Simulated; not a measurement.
The reference is AlN in the wurtzite structure (space group P6_3mc, No. 186; a = 3.114 Å, c = 4.984 Å).

The values are results of PBEsol, no spin-orbit coupling, not measurements.

Base values:

```
Property                           Result
----------------------------  -----------
Gap between the host's bands      4.09 eV
Gap character                 direct at Γ
```

The change: hole doping at 1.0×10^22 cm⁻³ (0.418 per cell), with a uniform compensating background at fixed cell and a 300 K Fermi–Dirac width.

### Question
What does the calculation give for the gap between the host's bands, Fermi level from band edge and gap character after the change?

### Answer
The gap between the host's bands increases by 0.23 eV, from 4.09 eV to 4.32 eV; the Fermi level relative to the doped band's edge (positive inside the band; to 0.05 eV) comes out as +0.45 eV; the gap character is still direct at Γ.

Carriers are added with a uniform compensating background; total energy and stress of such cells depend on the potential's zero and are not compared; many-body gap narrowing is missing at this level. Whether these cells are dynamically stable was not tested.
